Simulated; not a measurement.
```
ZrS2
1.0
    3.67117     0.00000     0.00000
   -1.83559     3.14785     0.00000
    0.00000     0.00000     5.71960
Zr S
1 2
Cartesian
  0.00000   0.00000   0.00000
  0.00000   2.10278   1.45203
  1.83559   1.04507   4.26757
```

No spin polarisation.

Computed with Kohn–Sham DFT with the PBE-D3(BJ) functional, run with PAW and 420 eV plane waves, no SOC. Settings: 10×10×6 k-points, 0.05 eV Fermi–Dirac smearing.

Predict the pressure and band gap.


- Pressure (mean of the normal stresses, compression positive) = -0.54 GPa
- Band gap = 0.69 eV

The cells carry an imposed strain or load. Whether these cells are dynamically stable was not tested. The cell was made from ZrS2 in the CdI2 type structure (space group P-3m1, No. 164; layered, stacked along the Cartesian z axis) by this change: uniaxial strain ε_xx = +1.00 %.
